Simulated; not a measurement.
Consider this model of molten Cu$_{32}$Zr$_{18}$. The frame is taken from the liquid, at a set temperature of 1800 K (mean kinetic temperature of the stretch 1875 K), run with the CHGNet potential and a short-range wall. The volume is set by the preparation, not predicted. It is a model cell: composition and starting density were chosen by hand, and all elements were melted together. Levels lie close to the Fermi energy in this frame, and no moments were tried. The stretch lasted under a few ps.

```
CELL_PARAMETERS angstrom
      9.33492     0.00000     0.00000
      0.00000     9.33492     0.00000
      0.00000     0.00000     9.33492
ATOMIC_POSITIONS crystal
  Cu 0.36139 0.23873 0.20000
  Cu 0.48901 0.88619 0.46609
  Cu 0.48399 0.15572 0.44216
  Cu 0.21278 0.90370 0.70577
  Cu 0.05029 0.61327 0.11420
  Cu 0.65458 0.31010 0.60506
  Cu 0.07278 0.91880 0.39161
  Cu 0.50161 0.49072 0.40963
  Cu 0.27240 0.02622 0.98339
  Cu 0.59694 0.33305 0.25424
  Cu 0.97938 0.76833 0.59775
  Cu 0.20780 0.06362 0.49934
  Cu 0.43741 0.50488 0.03077
  Cu 0.99338 0.19025 0.00835
  Cu 0.08196 0.96369 0.13555
  Cu 0.71628 0.46363 0.03694
  Cu 0.32566 0.98687 0.29718
  Cu 0.92529 0.40689 0.11503
  Cu 0.80159 0.40170 0.80412
  Cu 0.62000 0.57947 0.84790
  Cu 0.45771 0.73343 0.66548
  Cu 0.97390 0.33533 0.63639
  Cu 0.25975 0.79648 0.15827
  Cu 0.97681 0.93882 0.88493
  Cu 0.71392 0.57653 0.26756
  Cu 0.32477 0.50504 0.25919
  Cu 0.83826 0.15047 0.46334
  Cu 0.83764 0.37760 0.34359
  Cu 0.53397 0.99668 0.15416
  Cu 0.71115 0.97709 0.97532
  Cu 0.50829 0.72976 0.27573
  Cu 0.14943 0.54193 0.63885
  Zr 0.46760 0.04756 0.67640
  Zr 0.07072 0.21693 0.27478
  Zr 0.01617 0.58826 0.37384
  Zr 0.29334 0.35499 0.47397
  Zr 0.55234 0.20442 0.92542
  Zr 0.95625 0.58945 0.82098
  Zr 0.72364 0.83676 0.73947
  Zr 0.29267 0.72193 0.48113
  Zr 0.72286 0.59150 0.54872
  Zr 0.41593 0.42418 0.75441
  Zr 0.80549 0.12754 0.77906
  Zr 0.78882 0.13591 0.16602
  Zr 0.51629 0.78721 0.98212
  Zr 0.82603 0.74965 0.10604
  Zr 0.77875 0.89271 0.38703
  Zr 0.21092 0.37834 0.99912
  Zr 0.22691 0.68513 0.88475
  Zr 0.13791 0.18679 0.78006
```

The numbers are results of PBE, scalar-relativistic without spin-orbit coupling (plane waves to 420 eV, PAW), not measurements. Sampling: one k-point at (1/4, 1/4, 1/4); Fermi-Dirac width 0.1 eV; no spin polarisation. One k-point is coarse where levels lie close to the Fermi energy, as here: forces can move by some tenths of an eV/Å on a denser mesh.

Problem. What static pressure (without the ions' kinetic part) does the frame have on this sampling and cutoff?

Solution. 7.42 GPa

Problem. List the forces that the calculation returns.

Solution. 
```
atom     Fx     Fy     Fz
----  -----  -----  -----
Cu1    0.35  -0.43  -0.36
Cu2    2.07   1.04  -0.36
Cu3    1.26   0.31  -1.91
Cu4   -0.45   0.11   0.43
Cu5    2.45   0.85  -1.27
Cu6   -0.60  -0.40  -0.57
Cu7   -1.79  -1.90  -1.46
Cu8    1.79   1.26   2.00
Cu9    0.81   0.11  -0.15
Cu10  -0.18  -0.47  -1.05
Cu11   0.50   0.52   0.17
Cu12   1.29   1.95   2.09
Cu13   1.63   0.31   0.49
Cu14   0.58  -0.67  -0.78
Cu15  -1.36  -0.08   0.04
Cu16  -1.88  -0.31   0.17
Cu17  -0.21   0.62  -0.37
Cu18   1.24  -0.23  -0.15
Cu19  -2.08  -1.93   0.11
Cu20   0.59   0.60  -1.11
Cu21   1.41  -0.51   2.52
Cu22  -0.52   0.71  -2.22
Cu23   0.29  -1.67   0.05
Cu24   0.71  -0.97   0.28
Cu25  -0.38   0.23   0.28
Cu26  -2.26   1.28  -2.09
Cu27   0.31   0.11   0.67
Cu28  -0.55  -0.68   1.62
Cu29  -0.27   0.51   1.34
Cu30   0.00  -0.82  -0.01
Cu31   0.08  -0.37  -0.91
Cu32   0.43  -0.56  -0.02
Zr33  -0.38   0.21   2.39
Zr34   1.19  -0.33   1.19
Zr35   0.12   0.01   0.94
Zr36  -2.05  -1.23   1.34
Zr37  -1.08   1.27   1.70
Zr38   0.09   1.46   0.93
Zr39   0.74  -0.62  -1.49
Zr40  -2.57  -0.77  -1.90
Zr41   0.14  -0.20   0.77
Zr42  -0.42  -0.24  -1.49
Zr43   0.68   0.73  -2.16
Zr44  -0.62   0.29   1.16
Zr45  -1.93   0.11   0.00
Zr46   0.14   1.30  -1.08
Zr47  -0.61  -0.81   0.83
Zr48  -0.91  -0.01   0.79
Zr49   0.68   1.32   0.24
Zr50   1.48  -0.99  -1.66
```
(forces in eV/Å)
